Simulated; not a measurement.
Consider Si vacancy in SiRu (Pm-3m), neutral cell. The step: a nearby Si atom hops onto the vacant site; the atom moves 2.77 Å along (-0.94, 0.00, 0.00) of the unit cell; the moving atom starts with neighbours 4 Ru at 2.51, 4 Ru at 2.58; 4 Si at 2.93, Si at 3.11 Å and ends with 4 Ru at 2.51, 4 Ru at 2.58; 4 Si at 2.93, Si at 3.11 Å. A PBE band (plane-wave PAW, a 2×2×2 k-point mesh shifted by half a step, 54 host sites, 33 SCF runs with any check of the saddle's order, static, no finite-size correction) gives a forward barrier of 1.83 eV. The saddle point's order was not checked, and it lies on a symmetry element of the cell, where a band can be held. The host's phase is taken as given; its stability against other phases was not computed. Forms of the defect that were not tried may lie lower.

Single points at the band's start and saddle point can refine it. Rough cost of one point, in units of the band's mean SCF on the same machine:

```
Level                                                          Cost of one point
-------------------------------------------------------------  -----------------
PBE, a 3×3×3 k-point mesh shifted by half a step                         about 3
r2SCAN at 500 eV, a 2×2×2 k-point mesh shifted by half a step            about 3
```

Question: Which of these move the barrier by more than 0.1 eV, and how far does each move it?

Answer: Not one does. PBE, a 3×3×3 k-point mesh shifted by half a step: +0.04 eV; r2SCAN at 500 eV, a 2×2×2 k-point mesh shifted by half a step: -0.05 eV. Each functional is compared with PBE at the same k-points.

The program is a code for electronic structure.
